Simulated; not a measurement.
# GaSe: thickness series

The parent structure is GaSe in the beta-GaS type structure (space group P6_3/mmc, No. 194; layered, stacked along the Cartesian z axis).

```xyz
8
Lattice="3.7048 0.0000 0.0000 -1.8524 3.2085 0.0000 0.0000 0.0000 15.5083" Properties=species:S:1:pos:R:3 pbc="T T T"
Ga     0.0000     2.1390     2.6710
Ga     1.8524     1.0695    10.4251
Ga     1.8524     1.0695    12.8374
Ga     0.0000     2.1390     5.0832
Se     0.0000     2.1390     9.2459
Se     1.8524     1.0695     1.4917
Se     1.8524     1.0695     6.2624
Se     0.0000     2.1390    14.0166
```

Free-standing slabs (4 atom(s) a layer) normal to the stacking axis with 15 Å of vacuum; in-plane cell relaxed.

Level of theory: PBEsol-D3(BJ), PAW, 420 eV (without spin-orbit coupling).

Notes on the quantities. excess energy per area of both faces: slab less bulk energy over the cell's area: twice a surface energy.

| variant | thickness between the outermost nuclei | band gap | excess energy per area of both faces | smallest direct gap | gap character |
|---|---|---|---|---|---|
| base | – | 0.82 eV | – | 0.93 eV | – |
| 1 layer | 4.78 Å | 2.32 eV | … | … | indirect, K–Γ (73 % along) → Γ |
| 2 layers | 12.56 Å | … | 0.49 J/m² | 1.76 eV | indirect, k = (0, 0.100, 0) in the run's primitive reciprocal basis → M |
| 3 layers | 20.30 Å | 1.31 eV | 0.49 J/m² | 1.46 eV | indirect, Γ–M (12 % along) → M |

### Question
What belongs in the blanks?

### Answer

- 1 layer, excess energy per area of both faces: 0.48 J/m²
- 1 layer, smallest direct gap: 2.44 eV
- 2 layers, band gap: 1.64 eV

Slab and bulk use different k-meshes, which limits the precision of the excess energy. No phonon test of stability was made. Labels are those of the standard path for the cell's own space group.
